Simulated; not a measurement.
InSb: biaxial strain −4.11 %, plane normal [110], relaxed out of plane

Consider InSb in the zinc blende structure (space group F-43m, No. 216; a = 6.556 Å). Axes: x, y, z lie along the cube axes.

Modification: compressive biaxial strain of 4.11 % in the plane normal to [110], as in epitaxy on a mismatched substrate; the out-of-plane cell vector and the atoms relax.

Calculations: r2SCAN, PAW, 500 eV (no spin-orbit coupling). Settings: 12×12×12 k-points, 0.05 eV Fermi–Dirac smearing.

```csv
quantity,base,changed,shift
volume per atom,35.22 Å³,33.44 Å³,-1.78 Å³
space group,F-43m (No. 216),Imm2 (No. 44),–
shortest interatomic distance,2.839 Å,2.774 Å,-0.0645 Å
energy relative to the base (free energy F),0 meV/atom,+33 meV/atom,+33 meV/atom
"pressure (mean of the normal stresses, compression positive)",0.0 GPa,2.5 GPa,+2.5 GPa
band gap,zero,0.11 eV,–
gap character,–,direct at Γ,–
"valence-band top at Γ (three highest levels, from the VBM)",–,"0.00, -0.26, -0.54 eV",–
"valley order (the lowest conduction-band minima on the path, energy above the VBM, named in the base's zone)","Γ 0.02 eV; L along ⟨111⟩ 0.77 eV; a point along ⟨100⟩, about 0.8 Å⁻¹ from Γ 1.48 eV",Γ 0.11 eV; L along [1-11] 0.26 eV; X along [001] 0.63 eV; L along [111] 1.00 eV,–
out-of-plane strain (rough),–,+3.27 %,–
mean in-plane stress (compression positive) (rough),–,+3.7 GPa,–
```

Without a gap, meshes like the base's 12×12×12 leave anisotropic stresses uncertain by several tenths of a GPa, and small strain energies with them. With Sb present, leaving out spin-orbit coupling can change the band edges. No phonon test of stability was made. All final runs are without spin polarisation. Gaps under 0.05 eV, about the width of the smearing, are given as zero. The zero or small gap of InSb can change with the level of theory.
